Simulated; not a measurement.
```yaml
crystal:
  lattice:
    - [3.66429, 0.00000, 0.00000]
    - [-1.83214, 3.17337, 0.00000]
    - [0.00000, 0.00000, 28.86000]
  atoms:
    - { symbol: S, position: [0.66667, 0.33333, 0.29884] }
    - { symbol: Sn, position: [0.00000, 0.00000, 0.35026] }
    - { symbol: S, position: [0.33333, 0.66667, 0.40168] }
    - { symbol: Se, position: [0.33333, 0.66667, 0.52983] }
    - { symbol: Ga, position: [0.66667, 0.33333, 0.57238] }
    - { symbol: Ga, position: [0.66667, 0.33333, 0.65688] }
    - { symbol: Se, position: [0.33333, 0.66667, 0.69949] }
```

Values marked by level come from PBE+D3(BJ) (plane waves to 420 eV, PAW); PBE (plane waves to 420 eV, PAW); r2SCAN (plane waves to 500 eV, PAW); PBE+D3(BJ) with spin-orbit coupling (plane waves to 420 eV, PAW); HSE06 (plane waves to 420 eV, PAW). Geometries and values that name no level are of the first. Values not marked SOC have no spin–orbit coupling. Its k-point mesh 9×9×1, Fermi–Dirac width 0.01 eV. HSE06 ran on meshes of its own (9×9×1); its edges and gaps are taken over the mesh and over extra points off it, mostly where PBE has its edges. A dipole correction is on.

Q: Name the layers and their stacking, and give its binding, gap and band alignment.

A: GaSe (1×1) on SnS2 (1×1), started at antiparallel, no shift (SnS2 octahedral (1T); facing Se atop S, which symmetry holds and which is mostly a maximum against sliding; layers strained to one cell).
| Item | Result |
|---|---|
| step of the vacuum level across the stack (top less bottom) | -0.02 eV |
| in-plane strain of GaSe against the same sheet relaxed alone | -2.8 % |
| interaction energy of the frozen layers | -12.9 meV/Å² |
| interaction energy without the D3 term at this geometry | +2.3 meV/Å² |
| interaction energy at r2SCAN, without a dispersion term, at this geometry | +0.4 meV/Å² |
| r2SCAN gap over the mesh and listed points off it | 1.01 eV |
| spacing and interaction energy when relaxed at plain PBE (a flat surface, so the spacing is loose) | 4.7 Å and -0.4 meV/Å² |
| PBE gap over the mesh and listed points off it | 0.71 eV, indirect (lowest direct gap 1.62 eV) |
| valence and conduction edges under the vacuum level of the lower face | 5.93 and 5.21 eV |
| HSE06 gap at the same geometry | 1.47 eV |
| PBE+SOC gap at the same geometry | 0.57 eV |
| valence and conduction offsets, upper less lower, from the shift of the potential inside the sheets | +0.85 and +1.78 eV |
| pair of offsets from the separate layers' vacuum levels | +0.87 and +1.80 eV |
| alignment | type II (staggered) |
